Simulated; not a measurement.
Defect migration in TiAl3 (I4/mmm): Ti vacancy, neutral cell. Calculation: PBE, PAW (plane waves to 420 eV).

Settings: 72 host sites, the relaxed PBE lattice, a 2×2×2 k-point mesh shifted by half a step, smearing 0.10 eV, spin-restricted, no image-charge correction. No zero-point or tunnelling terms. Forms of the defect that were not tried may lie lower.

Barriers: single points on a 3×3×4 k-point mesh shifted by half a step at the bands' geometries (they differ from the bands' own by up to 0.09 eV, and are uncertain by about as much).

Relaxed starting cell (atoms counted from 1):

```xyz
71
Lattice="11.5465 0.0000 0.0000 0.0000 11.5465 0.0000 0.0000 0.0000 8.6116" Properties=species:S:1:pos:R:3 pbc="T T T"
Ti    -0.0014     3.8500     0.0030
Ti    -0.0012     7.6989     0.0025
Ti     3.8479     0.0012     0.0030
Ti     3.8252     3.8277     0.0030
Ti     3.8253     7.7212     0.0028
Ti     7.6965     0.0011     0.0029
Ti     7.7190     3.8277     0.0031
Ti     7.7188     7.7213     0.0028
Al     1.8093     1.8118     0.0026
Al     1.9196     5.7745     0.0030
Al     1.8096     9.7374     0.0033
Al     5.7722     1.9223     0.0033
Al     5.7722     5.7745     0.0028
Al     5.7722     9.6271     0.0032
Al     9.7343     1.8113     0.0033
Al     9.6245     5.7747     0.0029
Al     9.7353     9.7379     0.0039
Al    -0.0008     1.9673     2.1847
Al    -0.0009     5.7752     2.1559
Al    -0.0010     9.5818     2.1854
Al     3.8509     1.9281     2.1478
Al     3.8487     5.7747     2.1561
Al     3.8507     9.6207     2.1481
Al     7.6937     1.9284     2.1478
Al     7.6957     5.7749     2.1562
Al     7.6936     9.6209     2.1480
Al     1.9651     0.0013     2.1847
Al     1.9260     3.8533     2.1478
Al     1.9259     7.6963     2.1480
Al     5.7721     0.0015     2.1561
Al     5.7723     3.8512     2.1560
Al     5.7721     7.6984     2.1562
Al     9.5795     0.0015     2.1856
Al     9.6185     3.8534     2.1480
Al     9.6183     7.6963     2.1480
Ti     1.9107     1.9133     4.3089
Ti     1.9316     5.7751     4.3090
Ti     1.9107     9.6367     4.3095
Ti     5.7726     1.9341     4.3088
Ti     5.7724     5.7750     4.3089
Ti     5.7722     9.6163     4.3092
Ti     9.6341     1.9135     4.3090
Ti     9.6134     5.7752     4.3090
Ti     9.6340     9.6368     4.3094
Al    -0.0010     0.0016     4.3082
Al    -0.0008     3.8607     4.3082
Al    -0.0010     7.6894     4.3098
Al     3.8578     0.0018     4.3097
Al     3.8424     3.8447     4.3086
Al     3.8422     7.7051     4.3093
Al     7.6867     0.0016     4.3090
Al     7.7026     3.8449     4.3090
Al     7.7024     7.7053     4.3091
Al     1.9643     0.0016     6.4331
Al     1.9260     3.8534     6.4698
Al     1.9260     7.6962     6.4699
Al     5.7723     0.0017     6.4619
Al     5.7724     3.8511     6.4615
Al     5.7721     7.6988     6.4614
Al     9.5799     0.0016     6.4329
Al     9.6186     3.8532     6.4699
Al     9.6185     7.6965     6.4701
Al    -0.0010     1.9671     6.4325
Al    -0.0011     5.7744     6.4618
Al    -0.0010     9.5826     6.4332
Al     3.8509     1.9284     6.4701
Al     3.8489     5.7745     6.4614
Al     3.8505     9.6212     6.4703
Al     7.6940     1.9284     6.4701
Al     7.6958     5.7748     6.4614
Al     7.6938     9.6212     6.4702
```

End state 1 differs by these moves (Å; atoms that move under 0.08 Å are left out):

| atom | element | Δx | Δy | Δz |
|---|---|---|---|---|
| 9 | Al | 0.14 | 0.14 | 0.01 |
| 11 | Al | 0.14 | -0.14 | 0.00 |
| 15 | Al | -0.14 | 0.14 | 0.01 |
| 17 | Al | -0.14 | -0.14 | 0.00 |
| 18 | Al | 0.00 | -1.94 | -2.17 |
| 28 | Al | -0.07 | -0.08 | 0.00 |
| 34 | Al | 0.07 | -0.08 | 0.00 |

Predict the forward and backward barriers to end state 1 from PBE, PAW.

forward 2.14 eV, backward 0.29 eV; at the saddle point atom 18 has neighbours 2 Al at 2.54, 2 Al at 2.66, Al at 3.03, Al at 3.08, 2 Al at 3.23; Ti at 3.13 Å. The saddle point's order was not checked, and it lies on a symmetry element of the cell, where a band can be held.

End state 2 differs by these moves (Å; atoms that move under 0.08 Å are left out):

| atom | element | Δx | Δy | Δz |
|---|---|---|---|---|
| 3 | Ti | -3.85 | 0.00 | 0.00 |
| 9 | Al | 0.23 | 0.00 | 0.00 |
| 11 | Al | 0.23 | 0.00 | 0.00 |
| 12 | Al | -0.11 | -0.11 | 0.00 |
| 14 | Al | -0.11 | 0.11 | 0.00 |
| 15 | Al | -0.11 | 0.11 | 0.00 |
| 17 | Al | -0.11 | -0.11 | 0.00 |
| 27 | Al | -0.08 | 0.00 | 0.00 |
| 54 | Al | -0.08 | 0.00 | 0.00 |

Give the forward and backward barriers to end state 2 at the level PBE, PAW.

forward 5.84 eV, backward 5.84 eV; at the saddle point atom 3 has neighbours 2 Al at 2.43, 2 Al at 2.50 Å. The saddle point's order was not checked, and it lies on a symmetry element of the cell, where a band can be held.
